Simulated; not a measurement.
Defect migration in Al2Cu (I4/mcm): Al vacancy, neutral cell. These are PBE, PAW (plane waves to 420 eV) values and carry that method's errors.

Settings: 48 host sites, the relaxed PBE lattice, a 2×3×2 k-point mesh shifted by half a step, smearing 0.10 eV, spin-restricted, no image-charge correction. No zero-point or tunnelling terms. Forms of the defect that were not tried may lie lower.

Barriers: single points on a 3×5×3 k-point mesh shifted by half a step at the bands' geometries.

The step: one Al atom jumps into the vacancy from a nearby Al site; the atom moves 2.56 Å along (0.31, -0.29, 0.00) of the unit cell; the moving atom starts with neighbours 2 Al at 2.98, 2 Al at 3.07, 2 Al at 3.08, Al at 3.17, Al at 3.22, Al at 3.29, Al at 3.30; 4 Cu at 2.58 Å and ends with 2 Al at 2.98, 2 Al at 3.07, 2 Al at 3.08, Al at 3.17, Al at 3.22, Al at 3.29, Al at 3.30; 4 Cu at 2.58 Å.

Q: What migration barrier of this step does PBE, PAW give?

A: 0.42 eV, the same both ways. At the saddle the moving atom has neighbours 2 Al at 2.84, 2 Al at 2.84, Al at 2.96, Al at 2.98; Cu at 3.21, 2 Cu at 3.23, 2 Cu at 3.25, Cu at 3.26, Cu at 3.27, Cu at 3.30 Å. The saddle point's order was not checked, and it lies on a symmetry element of the cell, where a band can be held.
